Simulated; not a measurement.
Start of a relaxation of rock-salt TaC (1 1 0) on antifluorite Mg2Si (1 1 0) (film strained to the substrate, started from cuts of the bulks and a machine-learned relaxation; slabs Mg12Si6 and C12Ta12, which can lie off the formulas), prepared with a machine-learned potential:

```yaml
crystal:
  lattice:
    - [4.49948, 0.00000, -0.15768]
    - [4.49948, 6.36323, 0.03574]
    - [1.00640, 2.91130, 23.14191]
  atoms:
    - { symbol: Mg, position: [0.85763, 0.25225, 0.13806] }
    - { symbol: Mg, position: [0.21276, 0.38753, 0.02488] }
    - { symbol: Mg, position: [0.72716, 0.87270, 0.02648] }
    - { symbol: Mg, position: [0.33872, 0.77288, 0.14550] }
    - { symbol: Mg, position: [0.98778, 0.12195, 0.33406] }
    - { symbol: Mg, position: [0.42227, 0.18719, 0.23504] }
    - { symbol: Mg, position: [0.91678, 0.69309, 0.23408] }
    - { symbol: Mg, position: [0.49200, 0.61724, 0.33456] }
    - { symbol: Mg, position: [0.19410, 0.92057, 0.54437] }
    - { symbol: Mg, position: [0.55366, 0.05561, 0.43058] }
    - { symbol: Mg, position: [0.07235, 0.53517, 0.42299] }
    - { symbol: Mg, position: [0.67699, 0.43699, 0.54202] }
    - { symbol: Si, position: [0.59593, 0.01355, 0.13603] }
    - { symbol: Si, position: [0.51998, 0.57860, 0.05749] }
    - { symbol: Si, position: [0.73730, 0.87184, 0.33098] }
    - { symbol: Si, position: [0.67361, 0.43610, 0.23785] }
    - { symbol: Si, position: [0.88655, 0.72959, 0.51095] }
    - { symbol: Si, position: [0.81410, 0.29531, 0.43243] }
    - { symbol: C, position: [0.48467, 0.62787, 0.61570] }
    - { symbol: C, position: [0.97862, 0.13445, 0.60955] }
    - { symbol: C, position: [0.76545, 0.84482, 0.68104] }
    - { symbol: C, position: [0.27548, 0.33462, 0.68179] }
    - { symbol: C, position: [0.05863, 0.04922, 0.75074] }
    - { symbol: C, position: [0.55550, 0.55278, 0.74991] }
    - { symbol: C, position: [0.34385, 0.26224, 0.81776] }
    - { symbol: C, position: [0.84643, 0.75908, 0.81850] }
    - { symbol: C, position: [0.63602, 0.46751, 0.88733] }
    - { symbol: C, position: [0.12644, 0.97723, 0.88681] }
    - { symbol: C, position: [0.91814, 0.68326, 0.95295] }
    - { symbol: C, position: [0.42354, 0.17732, 0.95895] }
    - { symbol: Ta, position: [0.77048, 0.33987, 0.67804] }
    - { symbol: Ta, position: [0.26668, 0.84378, 0.67860] }
    - { symbol: Ta, position: [0.98956, 0.62296, 0.62075] }
    - { symbol: Ta, position: [0.48574, 0.12666, 0.61870] }
    - { symbol: Ta, position: [0.34454, 0.76120, 0.81707] }
    - { symbol: Ta, position: [0.84353, 0.26251, 0.81677] }
    - { symbol: Ta, position: [0.55898, 0.04884, 0.75172] }
    - { symbol: Ta, position: [0.05818, 0.55011, 0.75148] }
    - { symbol: Ta, position: [0.91546, 0.18585, 0.94980] }
    - { symbol: Ta, position: [0.41293, 0.68879, 0.94784] }
    - { symbol: Ta, position: [0.13490, 0.46868, 0.88991] }
    - { symbol: Ta, position: [0.63155, 0.97200, 0.89052] }
```

These are PBE (plane waves to 420 eV, PAW) values and carry that method's errors. Scalar-relativistic, without spin–orbit coupling; the runs are not spin-polarised. Its k-point mesh 7×4×1, Fermi–Dirac width 0.05 eV.

Held fixed: cell quantities a, b, gamma; free forces relaxed under 0.04 eV/Å.

Problem. What does it relax into, and how much energy is released?

Solution. The energy falls by 0.484 eV, and the end has space group P-1.

```yaml
crystal:
  lattice:
    - [4.49883, 0.00058, -0.17527]
    - [4.50013, 6.36264, 0.05329]
    - [0.92815, 3.02835, 23.48397]
  atoms:
    - { symbol: Mg, position: [0.87067, 0.23766, 0.14100] }
    - { symbol: Mg, position: [0.24372, 0.36310, 0.02640] }
    - { symbol: Mg, position: [0.74123, 0.86584, 0.02588] }
    - { symbol: Mg, position: [0.35872, 0.74926, 0.14410] }
    - { symbol: Mg, position: [0.98135, 0.12661, 0.33413] }
    - { symbol: Mg, position: [0.42432, 0.18344, 0.23446] }
    - { symbol: Mg, position: [0.92303, 0.68501, 0.23520] }
    - { symbol: Mg, position: [0.48266, 0.62503, 0.33340] }
    - { symbol: Mg, position: [0.16114, 0.94741, 0.54221] }
    - { symbol: Mg, position: [0.53495, 0.07242, 0.42757] }
    - { symbol: Mg, position: [0.04694, 0.56082, 0.42450] }
    - { symbol: Mg, position: [0.66358, 0.44473, 0.54272] }
    - { symbol: Si, position: [0.61084, 0.99730, 0.13502] }
    - { symbol: Si, position: [0.55382, 0.55310, 0.05448] }
    - { symbol: Si, position: [0.72949, 0.87832, 0.33053] }
    - { symbol: Si, position: [0.67621, 0.43171, 0.23806] }
    - { symbol: Si, position: [0.85136, 0.75710, 0.51411] }
    - { symbol: Si, position: [0.79477, 0.31277, 0.43359] }
    - { symbol: C, position: [0.47695, 0.63132, 0.61870] }
    - { symbol: C, position: [0.96981, 0.13850, 0.61165] }
    - { symbol: C, position: [0.76390, 0.84423, 0.68237] }
    - { symbol: C, position: [0.26996, 0.33803, 0.68303] }
    - { symbol: C, position: [0.05738, 0.05043, 0.75122] }
    - { symbol: C, position: [0.55682, 0.55091, 0.75115] }
    - { symbol: C, position: [0.34729, 0.26024, 0.81738] }
    - { symbol: C, position: [0.84784, 0.75977, 0.81745] }
    - { symbol: C, position: [0.64077, 0.46646, 0.88624] }
    - { symbol: C, position: [0.13473, 0.97264, 0.88558] }
    - { symbol: C, position: [0.92775, 0.67936, 0.94990] }
    - { symbol: C, position: [0.43490, 0.17217, 0.95695] }
    - { symbol: Ta, position: [0.76541, 0.34265, 0.68114] }
    - { symbol: Ta, position: [0.26942, 0.83858, 0.68131] }
    - { symbol: Ta, position: [0.97994, 0.62838, 0.62087] }
    - { symbol: Ta, position: [0.47948, 0.12877, 0.62178] }
    - { symbol: Ta, position: [0.34708, 0.76050, 0.81939] }
    - { symbol: Ta, position: [0.84611, 0.26144, 0.81878] }
    - { symbol: Ta, position: [0.55856, 0.04924, 0.74983] }
    - { symbol: Ta, position: [0.05759, 0.55018, 0.74921] }
    - { symbol: Ta, position: [0.92521, 0.18192, 0.94683] }
    - { symbol: Ta, position: [0.42473, 0.68230, 0.94773] }
    - { symbol: Ta, position: [0.13525, 0.47211, 0.88729] }
    - { symbol: Ta, position: [0.63924, 0.96805, 0.88746] }
```
